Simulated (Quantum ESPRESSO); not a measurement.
**Input and output of a self-consistent single point for Zn3Ni20B6 (Fm-3m, 29 atoms in the cell) (Quantum ESPRESSO)**

Method: PBEsol, PSlibrary PAW (PBE) pseudopotentials (plane waves; Quantum ESPRESSO).

Input:

```fortran
&control
 calculation = 'scf'
 prefix = 'Zn3(Ni10B3)2'
 outdir = './tmp/'
 pseudo_dir = './'
 tprnfor = .true.
 tstress = .true.
/
&system
 ibrav = 0
 celldm(1) = 13.8850912155
 nat = 29
 ntyp = 3
 ecutwfc = 50
 ecutrho = 350
 occupations = 'smearing'
 smearing = 'gauss'
 degauss = 0.0147
 input_dft = 'pbesol'
/
&electrons
 conv_thr = 1e-10
 mixing_beta = 0.3
/
ATOMIC_SPECIES
Zn    65.3800  Zn.pbe-dn-kjpaw_psl.1.0.0.UPF
Ni    58.6934  Ni.pbe-n-kjpaw_psl.1.0.0.UPF
B     10.8100  B.pbe-n-kjpaw_psl.1.0.0.UPF
ATOMIC_POSITIONS alat
Zn    0.3535533906    0.3535533906    0.3535533906
Zn    1.0606601718    1.0606601718    1.0606601718
Zn    0.0000000000    0.0000000000    0.0000000000
Ni    0.4679632678    0.4679632678    0.0000000000
Ni    0.2391435134    0.2391435134    0.0000000000
Ni    0.2391435134    0.4679632678    0.7071067812
Ni    0.4679632678    0.2391435134    0.7071067812
Ni    0.0000000000    0.4679632678    0.4679632678
Ni    0.0000000000    0.2391435134    0.2391435134
Ni    0.7071067812    0.2391435134    0.4679632678
Ni    0.7071067812    0.4679632678    0.2391435134
Ni    0.4679632678    0.0000000000    0.4679632678
Ni    0.2391435134    0.0000000000    0.2391435134
Ni    0.4679632678    0.7071067812    0.2391435134
Ni    0.2391435134    0.7071067812    0.4679632678
Ni    0.8725131994    0.5417003629    0.8725131994
Ni    0.5417003629    0.8725131994    0.5417003629
Ni    0.8725131994    0.8725131994    0.8725131994
Ni    0.5417003629    0.5417003629    0.5417003629
Ni    0.5417003629    0.8725131994    0.8725131994
Ni    0.8725131994    0.5417003629    0.5417003629
Ni    0.5417003629    0.5417003629    0.8725131994
Ni    0.8725131994    0.8725131994    0.5417003629
B     0.7071067812    0.7071067812    1.0255876754
B     0.7071067812    0.7071067812    0.3886258869
B     1.0255876754    0.7071067812    0.7071067812
B     0.3886258869    0.7071067812    0.7071067812
B     0.7071067812    1.0255876754    0.7071067812
B     0.7071067812    0.3886258869    0.7071067812
K_POINTS automatic
3 3 3  0 0 0
CELL_PARAMETERS alat
   0.0000000000     0.7071067812     0.7071067812
   0.7071067812     0.0000000000     0.7071067812
   0.7071067812     0.7071067812     0.0000000000
```

Output (repeated stretches shortened):

```
     file Zn.pbe-dn-kjpaw_psl.1.0.0.UPF: wavefunction(s)  4S 3D renormalized
     file Ni.pbe-n-kjpaw_psl.1.0.0.UPF: wavefunction(s)  4S 3D renormalized

     Message from routine setup:
     using ibrav=0 with symmetry is DISCOURAGED, use correct ibrav instead
     G-vector sticks info
     --------------------
     sticks:   dense  smooth     PW     G-vecs:    dense   smooth      PW
     Sum        4675    2665    721               209359    90249   12675

     bravais-lattice index     =            0
     lattice parameter (alat)  =      13.8851  a.u.
     unit-cell volume          =    1892.9154 (a.u.)^3
     number of atoms/cell      =           29
     number of atomic types    =            3
     number of electrons       =       254.00
     number of Kohn-Sham states=          152
     kinetic-energy cutoff     =      50.0000  Ry
     charge density cutoff     =     350.0000  Ry
     scf convergence threshold =      1.0E-10
     mixing beta               =       0.3000
     number of iterations used =            8  plain     mixing
     Exchange-correlation= PBESOL
                           (   1   4  10   8   0   0   0)

     crystal axes: (cart. coord. in units of alat)
               a(1) = (   0.000000   0.707107   0.707107 )
               a(2) = (   0.707107   0.000000   0.707107 )
               a(3) = (   0.707107   0.707107   0.000000 )

     reciprocal axes: (cart. coord. in units 2 pi/alat)
               b(1) = ( -0.707107  0.707107  0.707107 )
               b(2) = (  0.707107 -0.707107  0.707107 )
               b(3) = (  0.707107  0.707107 -0.707107 )

     ./Zn.pbe-dn-kjpaw_psl.1.0.0.UPF
     Pseudo is Projector augmented-wave + core cor, Zval = 12.0
     Shape of augmentation charge: PSQ
     Using radial grid of 1201 points,  6 beta functions with:
     Q(r) pseudized with 0 coefficients

     ./Ni.pbe-n-kjpaw_psl.1.0.0.UPF
     Pseudo is Projector augmented-wave + core cor, Zval = 10.0
     Shape of augmentation charge: PSQ
     Using radial grid of 1195 points,  6 beta functions with:
     Q(r) pseudized with 0 coefficients

     ./B.pbe-n-kjpaw_psl.1.0.0.UPF
     Pseudo is Projector augmented-wave + core cor, Zval =  3.0
     Shape of augmentation charge: PSQ
     Using radial grid of 1059 points,  4 beta functions with:
     Q(r) pseudized with 0 coefficients

     atomic species   valence    mass     pseudopotential
     Zn               12.00    65.38000     Zn( 1.00)
     Ni               10.00    58.69340     Ni( 1.00)
     B                 3.00    10.81000     B ( 1.00)

     48 Sym. Ops., with inversion, found

   Cartesian axes

     site n.     atom                  positions (alat units)
         1        Zn     tau(   1) = (   0.3535534   0.3535534   0.3535534  )
         2        Zn     tau(   2) = (   1.0606602   1.0606602   1.0606602  )
         3        Zn     tau(   3) = (   0.0000000   0.0000000   0.0000000  )
         4        Ni     tau(   4) = (   0.4679633   0.4679633   0.0000000  )
         5        Ni     tau(   5) = (   0.2391435   0.2391435   0.0000000  )
         6        Ni     tau(   6) = (   0.2391435   0.4679633   0.7071068  )
   [... 18 lines left out ...]
        25        B      tau(  25) = (   0.7071068   0.7071068   0.3886259  )
        26        B      tau(  26) = (   1.0255877   0.7071068   0.7071068  )
        27        B      tau(  27) = (   0.3886259   0.7071068   0.7071068  )
        28        B      tau(  28) = (   0.7071068   1.0255877   0.7071068  )
        29        B      tau(  29) = (   0.7071068   0.3886259   0.7071068  )

     number of k points=     4  Gaussian smearing, width (Ry)=  0.0147
                       cart. coord. in units 2pi/alat
        k(    1) = (   0.0000000   0.0000000   0.0000000), wk =   0.0740741
        k(    2) = (   0.2357023   0.2357023  -0.2357023), wk =   0.5925926
        k(    3) = (   0.4714045   0.0000000   0.0000000), wk =   0.4444444
        k(    4) = (  -0.0000000  -0.4714045   0.4714045), wk =   0.8888889

     Dense  grid:   209359 G-vectors     FFT dimensions: (  90,  90,  90)

     Smooth grid:    90249 G-vectors     FFT dimensions: (  64,  64,  64)

     Initial potential from superposition of free atoms

     starting charge     253.9827, renormalised to     254.0000

     Self-consistent Calculation

     iteration #  1     ecut=    50.00 Ry     beta= 0.30
     Davidson diagonalization with overlap
     ethr =  1.00E-02,  avg # of iterations =  2.0

     Threshold (ethr) on eigenvalues was too large:
     Diagonalizing with lowered threshold

     Davidson diagonalization with overlap
     ethr =  3.65E-04,  avg # of iterations =  3.8

     total energy              =   -4453.62352097 Ry
     estimated scf accuracy    <       0.92681427 Ry

     iteration #  2     ecut=    50.00 Ry     beta= 0.30
     Davidson diagonalization with overlap
     ethr =  3.65E-04,  avg # of iterations =  2.5

     total energy              =   -4453.72125649 Ry
     estimated scf accuracy    <       0.33877303 Ry

     iteration #  3     ecut=    50.00 Ry     beta= 0.30
     Davidson diagonalization with overlap
     ethr =  1.33E-04,  avg # of iterations =  2.2

     total energy              =   -4453.67639526 Ry
     estimated scf accuracy    <       2.20972544 Ry

   [... 11 blocks of this kind left out ...]

     iteration # 15     ecut=    50.00 Ry     beta= 0.30
     Davidson diagonalization with overlap
     ethr =  1.85E-13,  avg # of iterations =  6.0

     total energy              =   -4453.79915423 Ry
     estimated scf accuracy    <          1.6E-10 Ry

     iteration # 16     ecut=    50.00 Ry     beta= 0.30
     Davidson diagonalization with overlap
     ethr =  1.00E-13,  avg # of iterations =  2.0

     End of self-consistent calculation

          k = 0.0000 0.0000 0.0000 ( 11311 PWs)   bands (ev):

     2.4258   4.8366   4.8366   4.8366   5.5520   5.5520   6.4084   6.4798
     6.4798   6.4798   6.9995   6.9995   7.1441   7.1441   7.1441   7.1954
     7.1954   7.2252   7.2252   7.2252   7.2544   7.2544   7.3586   7.3586
   [... 16 lines left out ...]

          k = 0.2357 0.2357-0.2357 ( 11351 PWs)   bands (ev):

     2.8340   3.9271   4.8918   4.8918   5.2847   5.2847   6.4083   6.5773
     6.5773   6.7555   6.7555   6.7678   6.8746   7.1292   7.1292   7.1775
     7.1850   7.1850   7.2065   7.2065   7.2430   7.2430   7.3058   7.3257
   [... 16 lines left out ...]

   [... 2 blocks of this kind left out ...]

     the Fermi energy is    13.8864 ev

!    total energy              =   -4453.79915423 Ry
     estimated scf accuracy    <          3.0E-11 Ry
     smearing contrib. (-TS)   =      -0.02164408 Ry
     internal energy E=F+TS    =   -4453.77751014 Ry

     The total energy is F=E-TS. E is the sum of the following terms:
     one-electron contribution =    -345.26316120 Ry
     hartree contribution      =     546.04187988 Ry
     xc contribution           =    -985.20252780 Ry
     ewald contribution        =   -1701.50235445 Ry
     one-center paw contrib.   =   -1967.85134658 Ry

     convergence has been achieved in  16 iterations

     Forces acting on atoms (cartesian axes, Ry/au):

     atom    1 type  1   force =    -0.00000000   -0.00000000    0.00000000
     atom    2 type  1   force =     0.00000000    0.00000000   -0.00000000
     atom    3 type  1   force =     0.00000000    0.00000000   -0.00000000
     atom    4 type  2   force =    -0.00077191   -0.00077191    0.00000000
     atom    5 type  2   force =     0.00077191    0.00077191    0.00000000
     atom    6 type  2   force =     0.00077191   -0.00077191    0.00000000
   [... 18 lines left out ...]
     atom   25 type  3   force =     0.00000000    0.00000000    0.00037260
     atom   26 type  3   force =    -0.00037260   -0.00000000    0.00000000
     atom   27 type  3   force =     0.00037260    0.00000000    0.00000000
     atom   28 type  3   force =     0.00000000   -0.00037260    0.00000000
     atom   29 type  3   force =     0.00000000    0.00037260    0.00000000

     Total force =     0.005450     Total SCF correction =     0.000010

          total   stress  (Ry/bohr**3)                   (kbar)     P=      -18.25
  -0.00012406  -0.00000000  -0.00000000          -18.25       -0.00       -0.00
  -0.00000000  -0.00012406  -0.00000000           -0.00      -18.25       -0.00
  -0.00000000  -0.00000000  -0.00012406           -0.00       -0.00      -18.25

   JOB DONE.
```

The run converged in 16 iterations.

The starting cell comes from a database of computed structures (which also holds hypothetical and non-ambient phases and stackings), without a prior relaxation at this level. Spin polarisation is off.

Cost on one core of a shared machine: roughly 10 min.
